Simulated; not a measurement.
A 32-atom cell of (Al,In)As started in the zinc blende structure, site fractions Al 0.625, In 0.375, short-range order -0.07 in the first shell of the mixed sites (0 is random, a negative value favours unlike neighbours), space group I2_13 at the end, an ordered arrangement that its symmetry holds. The mixed sublattice has 16 sites.

The mixing enthalpy is taken against the end members in the zinc blende type, relaxed in the same cell and mesh.

All values below come from PBE (plane waves to 420 eV, PAW). Spin–orbit coupling is left out; PBE gaps are too small against experiment. Its k-point mesh 3×3×3, Fermi–Dirac width 0.01 eV.

```tsv
cell	energy at zero smearing (eV)
AlAs	-86313.852
InAs	-167271.493
Al5In3As8	-116672.593
```

Task: Work out the mixing enthalpy per mixed site and the interaction parameter Ω of a regular solution.

Result: With x = 6/16 of the second end member, ΔH = [-116672.593 − 10/16 × (-86313.852) − 6/16 × (-167271.493)] / 16 = 23 meV against the separate end members. Ω = ΔH / x(1 − x) = 100 meV.
